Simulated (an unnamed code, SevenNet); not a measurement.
# GaSb (model structure, started from the WC type, P-6m2, No. 187, 2 atoms in the cell): properties by level of theory

```json
[
 {"level (code)": "SevenNet-l3i5", "lattice parameter a (Å)": "4.150", "c axis length (Å)": "3.482"},
 {"level (code)": "PBE (unnamed code)", "lattice parameter a (Å)": "4.078", "c axis length (Å)": "3.546"},
 {"level (code)": "PBE-D3(BJ) (unnamed code)", "lattice parameter a (Å)": "3.880", "c axis length (Å)": "3.653"},
 {"level (code)": "r²SCAN+rVV10 (unnamed code)", "lattice parameter a (Å)": "3.964", "c axis length (Å)": "3.551"}
]
```

Caveats: the cell's shape depends on the level, and differs more between PBE and PBE-D3(BJ) than between PBE and SevenNet-l3i5. The unnamed code's density-functional and Hartree–Fock values are scalar-relativistic unless marked +SOC, with PAW data made under PBE.

A model structure was made by putting elements into a prototype or built by hand; it is no filed structure, need not be a known phase, and can be a saddle point held by its symmetry.

The unnamed code is a quantum-chemistry and plane-wave program.
